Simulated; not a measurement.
**Response to strain in LaAlO3**

The reference is LaAlO$_{3}$ (space group R-3c, No. 167; a = 5.3534 Å, c = 13.0483 Å (hexagonal axes)).

Strains are applied to the cell and any free atomic positions relax.

All numbers come from PBEsol, PAW, 420 eV (without spin-orbit coupling).

Computed cases, in order: isotropic strain −3.97 %; the unstrained base; isotropic strain +0.34 %; isotropic strain +1.09 %.

Problem. Between which two neighbouring cases does the gap turn between direct and indirect?

Solution. Between isotropic strain −3.97 % (3.59 eV, direct at Γ) and the unstrained base (3.94 eV, indirect, F → Γ). The whole series: isotropic strain −3.97 %: 3.59 eV, direct at Γ; the unstrained base: 3.94 eV, indirect, F → Γ; isotropic strain +0.34 %: 3.96 eV, indirect, F → Γ; isotropic strain +1.09 %: 3.98 eV, indirect, F → Γ.

No phonon test of stability was made.
